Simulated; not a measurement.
## What non-magnetic does to NiSi2

The reference is NiSi$_{2}$ (space group Fm-3m, No. 225; a = 5.3898 Å; non-magnetic).

Modification: the cell is relaxed again without spin polarisation from the start. The base began with a moment on Ni and lost it, so both runs describe the same non-magnetic state and no real shift is expected.

The values are results of an electronic-structure code, PBEsol, PAW, cutoff 420 eV, no spin-orbit coupling, earlier PAW set, not measurements. Γ-centred 15×15×15 mesh, Fermi–Dirac width 0.05 eV.

```json
[
 {"quantity": "lattice parameter a", "base": "5.390 Å", "changed": "5.390 Å", "shift": "0.000 Å"},
 {"quantity": "space group (of the atoms, moments ignored)", "base": "Fm-3m (No. 225)", "changed": "Fm-3m (No. 225)", "shift": "–"},
 {"quantity": "energy relative to the base (σ→0)", "base": "0.00 eV/atom", "changed": "0.00 eV/atom", "shift": "0.00 eV/atom"},
 {"quantity": "band gap", "base": "zero", "changed": "zero", "shift": "–"}
]
```

Final structure:

```yaml
crystal:
  lattice:
    - [0.00000, 2.69487, 2.69487]
    - [2.69487, 0.00000, 2.69487]
    - [2.69487, 2.69487, 0.00000]
  atoms:
    - { symbol: Ni, position: [0.00000, 0.00000, 0.00000] }
    - { symbol: Si, position: [0.25000, 0.25000, 0.25000] }
    - { symbol: Si, position: [0.75000, 0.75000, 0.75000] }
```

Cost of the whole job for the changed cell (relaxation, final SCF and bands): roughly 50 core-seconds.

Stability against distortions was not tested. Seeded moments were not kept for the base. All final runs are without spin polarisation.
